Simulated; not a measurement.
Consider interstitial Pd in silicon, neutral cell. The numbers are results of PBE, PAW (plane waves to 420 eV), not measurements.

Settings: 64 host sites, the relaxed PBE lattice, a 2×2×2 k-point mesh shifted by half a step, smearing 0.01 eV, spin-restricted, no image-charge correction. Energies are static. The charge state is imposed; whether it is stable for some Fermi level was not computed. Sites that were not tried may lie lower.

Barriers: single points on a 3×3×3 k-point mesh shifted by half a step at the bands' geometries.

The step: Pd moves alone to another site. Atoms about the jump, Cartesian Å from the middle of the jump, before and after:

```csv
atom,x0,y0,z0,x1,y1,z1
Pd1,-0.68,0.68,0.68,0.68,-0.68,-0.68
Si2,2.07,0.68,0.68,2.11,0.74,0.74
Si3,-2.11,-0.74,-0.74,-2.07,-0.68,-0.68
Si4,-0.68,0.68,-2.07,-0.75,0.74,-2.11
Si5,0.74,2.11,-0.74,0.68,2.07,-0.68
Si6,0.74,-0.75,2.11,0.68,-0.68,2.07
Si7,-0.68,-2.07,0.68,-0.75,-2.11,0.74
```

**Question.** Give the saddle-point geometry and the barrier.

**Answer.** 
```json
[
 {"atom": "Pd1", "x": "0.00", "y": "0.00", "z": "0.00"},
 {"atom": "Si2", "x": "2.17", "y": "0.74", "z": "0.74"},
 {"atom": "Si3", "x": "-2.17", "y": "-0.74", "z": "-0.74"},
 {"atom": "Si4", "x": "-0.74", "y": "0.74", "z": "-2.17"},
 {"atom": "Si5", "x": "0.74", "y": "2.17", "z": "-0.74"},
 {"atom": "Si6", "x": "0.74", "y": "-0.74", "z": "2.17"},
 {"atom": "Si7", "x": "-0.74", "y": "-2.17", "z": "0.74"}
]
```
It lies 0.19 eV above the start and 0.19 eV above the end. The saddle point's order was not checked, and it lies on a symmetry element of the cell, where a band can be held.
